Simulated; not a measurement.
# Worked sum: formation energy of HfO2 (fluorite, Fm-3m) from the elements

Subject: the formation energy of HfO2 (fluorite, Fm-3m) from the elements. Reaction: Hf (hcp) + O2 (gas) → HfO2 (fluorite). Negative: the products are lower in energy. The value is per atom of the solid.

HfO2 (fluorite, Fm-3m), 3 atoms in the cell. Conventional cell: a = 5.098 Å, b = 5.098 Å, c = 5.098 Å, α = 90.00°, β = 90.00°, γ = 90.00°.

The program with PAW potentials; structures come from PBE relaxations, nuclei static, no net charge. The program runs with its default PAW set. A dispersion term (D3(BJ), or D4 for r2SCAN) was computed beside these levels and is taken off wherever the name lacks it. The runs are scalar-relativistic, without spin-orbit coupling.

Total energies of the cells in eV, at zero smearing width. They compare only within one column; the weights balance every element.

```json
[
 {"cell": "HfO2 (fluorite)", "atoms": "3", "weight": "+2", "PBE": "-16861.41016"},
 {"cell": "Hf (hcp)", "atoms": "2", "weight": "−1", "PBE": "-31442.72270"},
 {"cell": "O2 (gas)", "atoms": "2", "weight": "−2", "PBE": "-1129.93688"}
]
```

PBE: 2 × (-16861.41016) − (-31442.72270) − 2 × (-1129.93688) = -20.224 eV; dividing by 6 atoms gives -3.37 eV/atom.

What follows from the PBE value: A formula unit of HfO2 has 3 atoms, so it forms with -3.3706 × 3 = -10.112 eV, or -975.7 kJ/mol at 96.485 kJ/mol per eV.
